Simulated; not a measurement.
Substrate model: beta-cristobalite SiO2(100) with geminal silanols, 2x2 cell, lowest Si atoms H-capped and held; cell 10.3 x 10.3 Å; in-plane lattice constant set by hand; about 5 Å thick over the host's atoms, 20 atoms held. Computed with PBE-D3(BJ) (plane waves to 420 eV, PAW). Sampling: 1x1x1 k points. The slab states were run without spin polarisation. Slab thickness, cell and mesh are as stated and are not converged limits. Each barrier is the saddle point's height over the relaxed start (climbing-image NEB, finished by a saddle search where needed); no vibrational corrections are included. The saddle order is not shown. The ends were relaxed from one prepared geometry each.

Structure at the top of the path for: H2O attacks the fragment of BCl3 (twice exchanged) and HCl forms, starting from the surface left by an earlier step (the surface fragment of BCl3 exchanges a second ligand with a neighbouring O-H group), after HCl has left.

```xyz
55
Lattice="10.3238 0.0000 0.0000 0.0000 10.3238 0.0000 0.0000 0.0000 23.5000" Properties=species:S:1:pos:R:3 pbc="T T T"
Si     0.1187     0.3667     5.7603
Si     0.3604     5.4859     5.7189
Si     5.2393     0.4033     5.7546
Si     5.3602     5.5011     5.7410
Si     0.0765     2.9187     3.9471
Si     0.0588     8.1149     3.9460
Si     5.2421     2.9201     3.9365
Si     5.2243     8.1248     3.9505
Si     2.5809     2.5809     2.1770
Si     2.5809     7.7428     2.1770
Si     7.7428     2.5809     2.1770
Si     7.7428     7.7428     2.1770
O     -0.3211    -0.8755     4.7847
O      0.5432     1.6805     4.8844
O     -0.2236     4.2758     4.8018
O      0.4935     6.8739     4.9005
O      5.7432     1.6845     4.8700
O      4.8579    -0.8570     4.7844
O      4.9098     4.2658     4.7926
O      5.6365     6.8913     4.9554
O      1.3032     3.2860     2.9390
O     -1.2608     2.4670     3.1374
O     -1.2594     7.6317     3.1359
O      1.3058     8.4468     2.9436
O      3.9027     2.4843     3.1372
O      6.4701     3.2948     2.9398
O      3.9067     7.6505     3.1311
O      6.4725     8.4599     2.9395
H      2.2201     1.1896     1.7941
H      2.8970     3.4336     1.0018
H      2.8908     8.5955     1.0000
H      2.2207     6.3502     1.7983
H      7.3691     1.1944     1.7893
H      8.0678     3.4365     1.0063
H      8.0677     8.5948     1.0035
H      7.3689     6.3552     1.7930
O      1.5024     0.0078     6.5678
H      1.5527    -0.8478     7.0572
O     -1.0790     0.7193     6.7943
H     -2.0089     0.4517     6.6176
O      1.8953     5.1163     6.1932
O     -0.5509     5.6185     7.0694
H     -1.5191     5.6073     6.9368
O      4.0346     0.8184     6.7405
H      3.0939     0.5320     6.5991
O      6.5822     0.0229     6.6553
H      6.3908    -0.4908     7.4539
O      6.7794     5.1706     6.5234
H      6.7991     4.2950     6.9411
O      4.1719     5.6467     6.8655
B      2.8461     5.5156     7.0681
Cl     2.3295     7.7507     7.9411
O      2.5024     5.1464     8.5487
H      2.3644     6.1536     8.8313
H      1.6064     4.7483     8.5565
```

The forward barrier is 0.27 eV and the backward barrier is 0.81 eV. The path length is 6.05 Å. The band iterations comes out as 12, the movable images is 7 and the barrier without the D3 term at these geometries comes out as 0.29 eV. The cost of this run is about 50 core-minutes (a rough figure).

The cristobalite slab is an idealised model of a hydroxylated silica surface, not a relaxed bulk phase.
